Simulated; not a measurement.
Start of a relaxation of zinc blende ZnSe, (110) cell, strained to Ge +2.0% (held in plane at the lattice of Ge strained by +2 %) (the substrate's cell is 0.3 % off cubic on its mesh, so the two in-plane strains differ):

```yaml
crystal:
  lattice:
    - [4.15920, 0.00000, 0.00000]
    - [0.00000, 5.86566, 0.00000]
    - [0.00000, 0.00000, 3.99649]
  atoms:
    - { symbol: Zn, position: [0.00000, 0.00000, 0.00000] }
    - { symbol: Se, position: [0.50000, 0.25000, 0.00000] }
    - { symbol: Zn, position: [0.50000, 0.50000, 0.50000] }
    - { symbol: Se, position: [0.00000, 0.75000, 0.50000] }
```

These are PBE (plane waves to 420 eV, PAW) values and carry that method's errors. No spin–orbit coupling. Its k-point mesh 8×5×8, Fermi–Dirac width 0.01 eV.

Held fixed: cell quantities a, b, angles; free forces relaxed under 0.01 eV/Å.

What does it relax into, and how much energy is released?

The energy falls by 0.005 eV, and the end has space group Imm2, which the start had and the run cannot lower.

```yaml
crystal:
  lattice:
    - [4.15920, 0.00000, 0.00000]
    - [0.00000, 5.86566, 0.00000]
    - [0.00000, 0.00000, 3.99107]
  atoms:
    - { symbol: Zn, position: [0.00000, 0.00283, 0.00000] }
    - { symbol: Se, position: [0.50000, 0.24717, 0.00000] }
    - { symbol: Zn, position: [0.50000, 0.50283, 0.50000] }
    - { symbol: Se, position: [0.00000, 0.74717, 0.50000] }
```
